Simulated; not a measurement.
Data:

End structure of monolayer 1T SnS2 under -4 % biaxial strain:

```
CELL_PARAMETERS angstrom
      3.55310     0.00000     0.00000
     -1.77655     3.07707     0.00000
      0.00000     0.00000    22.00000
ATOMIC_POSITIONS crystal
  Sn 0.00000 0.00000 0.50000
  S  0.33333 0.66667 0.56949
  S  0.66667 0.33333 0.43051
```

Model: 3-atom slab, 12x12x1 mesh, Fermi-Dirac 0.025 eV, dipole correction, all atoms relaxed; held to the start's symmetry, so lower structures may exist; no spin, no spin-orbit, no U.

Q: Predict the highest filled level below the top vacuum level from PBE run with an electronic-structure code.

A: 6.47 eV

Q: Give the gap of the slab on its k-mesh at the level PBE.

A: 1.44 eV
